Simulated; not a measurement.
Consider AlSb in the zinc blende structure (space group F-43m, No. 216; a = 6.2255 Å). Axes: x, y, z lie along the cube axes.

The values are results of PBE, PAW, 420 eV (no spin-orbit coupling), not measurements.

Strains are applied to the cell and any free atomic positions relax; under biaxial strain the out-of-plane vector relaxes too.

One change was made to it. Results:

```json
[
 {"quantity": "band gap", "base": "1.24 eV", "after": "1.05 eV"},
 {"quantity": "energy relative to the base (free energy F)", "base": "0 meV/atom", "after": "+2.0 meV/atom"}
]
```

**Question.** Which change produced these results?
(A) tensor shear ε_yz = +1.20 %
(B) biaxial strain +4.28 %, plane normal [001], relaxed out of plane
(C) uniaxial strain ε_yy = −1.06 %
(D) isotropic strain −2.07 %

**Answer.** A, tensor shear ε_yz = +1.20 %. For comparison, the band gap in the other runs: uniaxial strain ε_yy = −1.06 % gives 1.18 eV; biaxial strain +4.28 %, plane normal [001], relaxed out of plane gives 0.68 eV; isotropic strain −2.07 % gives 1.18 eV.

With Sb present, leaving out spin-orbit coupling can change the band edges. Semilocal Kohn–Sham gaps tend to fall short of experiment. Whether these cells are dynamically stable was not tested.
